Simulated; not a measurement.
ZnS (F-43m), PBE with spin-orbit coupling, rigid bands run with an electronic-structure code: Condition of this run: functional PBE, cell relaxed with it. band gap 2.00 eV, N_c = 1.81e18 cm⁻³ and N_v = 5.51e19 cm⁻³ at 300 K, conductivity masses of 0.180 mₑ (electrons) and 0.916 mₑ (holes). Take k_BT = 0.02585 eV.

Task: What thermal injection velocity √(2k_BT/πm) limits a ballistic channel?

Result: 1.27e7 cm/s for electrons and 5.62e6 cm/s for holes, a ratio of √(m_h/m_e) = 2.26, for dilute carriers.

Task: Find the intrinsic carrier density and the intrinsic Fermi level.

Result: n_i = √(N_c N_v) exp(−E_g/2k_BT) = 9.99e18 × exp(−38.68) = 1.6e2 cm⁻³. The level lies (k_BT/2) ln(N_v/N_c) = 44 meV from mid-gap (positive towards the conduction band). Each 0.1 eV added to the gap lowers n_i by a factor of 6.9.

Task: A film of it is 5 nm thick. Estimate the confinement energies in an infinite well.

Result: ħ²π²/(2m t²) = 0.376 eV·nm²/(m/mₑ × t²) gives 83.6 meV for electrons and 16.4 meV for holes, so the gap would widen to about 2.10 eV. Finite barriers and nonparabolic bands lower this, and with several valleys or bands the heaviest mass along the normal sets the lowest level, not this average.

Rigid, parabolic bands with the computed gap, which PBE puts far too low for ZnS, so the real intrinsic density is lower by many orders of magnitude; masses take one relaxation time for all states.
